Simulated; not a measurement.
Here is the system:

```
ScAl3
1.0
    4.14242     0.00000     0.00000
    0.00000     4.14242     0.00000
    0.00000     0.00000     4.09076
Al Sc
3 1
Direct
  0.00000   0.50000   0.50000
  0.50000   0.50000   0.00000
  0.50000   0.00000   0.50000
  0.00000   0.00000   0.00000
```

No spin polarisation.

Computed with PBE (plane waves to 420 eV, PAW, no spin-orbit coupling). Settings: 11×11×11 k-points, 0.05 eV Fermi–Dirac smearing.

Problem. Predict the pressure and band gap.

Solution. 
- Pressure (mean of the normal stresses, compression positive) = -1.2 GPa
- Band gap = zero

The cells carry an imposed strain or load. Stability against distortions was not tested. All final runs are without spin polarisation. The cell was made from ScAl₃ in the Cu3Au type structure (space group Pm-3m, No. 221) by this change: biaxial strain +0.89 %, plane normal [001], relaxed out of plane.

The program is an electronic-structure code.
